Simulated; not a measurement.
**Effect of tensor shear ε_xy = +2.00 % on KI**

Base system: KI in the rock salt structure (space group Fm-3m, No. 225; a = 7.1824 Å). Axes: x, y, z lie along the cube axes.

One thing is altered: tensor shear ε_xy = +2.00 % (engineering shear γ = 0.0400); the atoms relax in the strained cell.

The values are results of Kohn–Sham DFT with the PBE functional, run with PAW and 420 eV plane waves, no SOC, not measurements. Settings: 8×8×8 k-points, 0.05 eV Fermi–Dirac smearing.

```tsv
quantity	base	changed	shift
volume per atom	46.32 Å³	46.30 Å³	-0.02 Å³
space group	Fm-3m (No. 225)	Immm (No. 71)	–
shortest interatomic distance	3.591 Å	3.591 Å	0.000 Å
energy relative to the base (free energy F)	0 meV/atom	+0.9 meV/atom	+0.9 meV/atom
pressure (mean of the normal stresses, compression positive)	0.0 kbar	0.0 kbar	0.0 kbar
band gap	3.86 eV	3.80 eV	-0.06 eV
gap character	direct at Γ	direct at Γ	–
electron mass	0.34 mₑ (at Γ)	0.34 mₑ (at Γ)	–
valence-band top at Γ (three highest levels, from the VBM)	0.00, 0.00, 0.00 eV	0.00, -0.05, -0.10 eV	–
valley order (the lowest conduction-band minima on the path, energy above the VBM, named in the base's zone)	Γ 3.86 eV; X along ⟨100⟩ 5.02 eV	Γ 3.80 eV; X along [001] 4.95 eV; X along [100] 4.96 eV	–
stress (xx, yy, zz, yz, xz, xy; compression positive)	–	(0.00, 0.00, -0.01, 0.00, 0.00, -0.15) GPa	–
```

Spin-orbit coupling, missing from the scalar runs, can matter with I. Masses are band curvatures over ±0.01 Å⁻¹ around the edge. Whether these cells are dynamically stable was not tested. Labels are those of the standard path for the cell's own space group.
